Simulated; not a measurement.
**Response to strain in Cu3N**

The parent structure is Cu₃N (space group Pm-3m, No. 221; a = 3.721 Å).

Strains are applied to the cell and any free atomic positions relax.

All numbers come from LDA, PAW, 420 eV (spin-orbit coupling left out).

Candidates:
(a) isotropic strain +2.40 %
(b) isotropic strain +3.00 %
(c) isotropic strain +0.60 %
(d) isotropic strain +1.80 %

Notes on the quantities. energy relative to the base: free energy F.

Task: Order them by energy relative to the base, lowest first.

Result: (c) isotropic strain +0.60 % (+1.9 meV/atom), (d) isotropic strain +1.80 % (+16 meV/atom), (a) isotropic strain +2.40 % (+29 meV/atom), (b) isotropic strain +3.00 % (+44 meV/atom)

Stability against distortions was not tested. The final runs are not spin-polarised.
